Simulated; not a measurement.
Take Ge in the diamond structure (space group Fd-3m, No. 227; a = 5.7001 Å) as the base.

Perturbation: an isotropic linear strain of −0.89 %; the atoms relax in the strained cell.

Levels (PAW): PBE-D3(BJ) (420 eV, scalar-relativistic without spin-orbit coupling); HSE06 (420 eV, no SOC).

The geometry is relaxed with PBE-D3(BJ).

```
Item                   Value
-------------------  -------
PBE-D3(BJ) band gap  0.07 eV
```

Task: Predict the band gap from HSE06.

Result: The band gap grows by 0.75 eV (0.07 eV → 0.82 eV).

The other levels were not relaxed again; they use the same geometry. HSE06 was sampled on its mesh, a few special points and the semilocal edge points, so its gap is an upper bound. No symmetry-breaking start was tried in the strained cell. The base started in C2/m and relaxed to Fd-3m at this level. A zero or small gap at this level can be the functional's error rather than a property of the material.
